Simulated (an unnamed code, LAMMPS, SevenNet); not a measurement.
**Ladder of methods for the bulk modulus B0 of fluorite ZrO2 (high-temperature phase)**

Reference value: 248 GPa (measured, room temperature, yttria-stabilised, extrapolated to 0 % yttrium; as tabulated in Shin et al. (2018), arXiv:1708.09424).

```
level (code)                                 value (GPa)  cell (Å³/atom)
-------------------------------------------  -----------  --------------
ionic model lewis1985a (rigid ions, LAMMPS)          311           11.02
ionic model pedone2006 (rigid ions, LAMMPS)          303           11.01
SevenNet-l3i5 (SevenNet)                               …           11.38
LDA (unnamed code)                                           …           10.58
PBE (unnamed code)                                           …           11.16
PBEsol (unnamed code)                                      254           10.82
r²SCAN (unnamed code)                                      257           10.98
HSE06 (unnamed code)                                       263           10.86
PBE0 (unnamed code)                                        263           10.86
```

### Question
Complete the blanks.

### Answer

- SevenNet-l3i5 (SevenNet), value (GPa): 233
- LDA (unnamed code), value (GPa): 271
- PBE (unnamed code), value (GPa): 236

Differences against the reference: ionic model lewis1985a +25 %, ionic model pedone2006 +22 %, SevenNet-l3i5 -6.0 %, LDA +9.3 %, PBE -4.8 %, PBEsol +2.4 %, r²SCAN +3.6 %, HSE06 +6.0 %, PBE0 +6.0 %.

Leaving aside ionic model lewis1985a, ionic model pedone2006, which can be fitted to such values or carry a doubt: The reference is not for a static lattice or low temperature, so close values are not ranked against it.

The measured value isn't corrected to a static lattice, so vibrations enter the comparison. A static lattice is as a rule stiffer than a warm one, by over a tenth in soft solids.  LDA, PBE, PBEsol, r²SCAN, HSE06, PBE0: symmetry holds this phase in the static calculation, where it need not be a minimum. Each level is taken at its own relaxed cell. Cutoffs and k meshes differ between the levels. The unnamed code's density-functional and Hartree–Fock values are scalar-relativistic unless marked +SOC, with PAW data made under PBE.

Empirical potentials (ionic model lewis1985a, ionic model pedone2006) are fitted to chosen data, which need not cover the solid at hand: agreement can be built in, and what lay outside the fit can be far off. Machine-learned potentials (SevenNet-l3i5) are trained on DFT data, which may include these solids.

Differences are worked out from the printed values.
